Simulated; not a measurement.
**Generalised stacking-fault line: BP (zinc blende), {110} plane, cut in the gap of 1.61 Å between BP and BP layers, slip along 1/2<110>**

All values below come from PBE (plane waves to 420 eV, PAW).

One fault in a tilted periodic cell of 10 layers (16.081 Å high, held); atoms relax along the normal alone, which with the held height raises the peaks somewhat. Slip vector 3.216 Å long. k-points: Γ-centred 6×8×2 mesh; occupations: Fermi-Dirac, 0.050 eV; spin polarisation not allowed. Spin-orbit coupling is left out.

```csv
fraction of slip,γ (mJ/m²)
0.000,0
0.083,218
0.167,863
0.250,1887
0.333,3114
0.417,4164
0.500,4597
0.583,4163
0.667,3114
0.750,1887
0.833,863
0.917,217
```

```json
{
  "highest_fault_energy_on_the_line": "4600 mJ/m² at 0.50 of the slip",
  "inner minima (faults that can rest on this line)": "none on the points computed",
  "steepest rise (ideal shear stress of rigid slip, from neighbouring points)": "46 GPa",
  "pressure_of_the_held_cell_at_the_peak": "1.42 GPa"
}
```
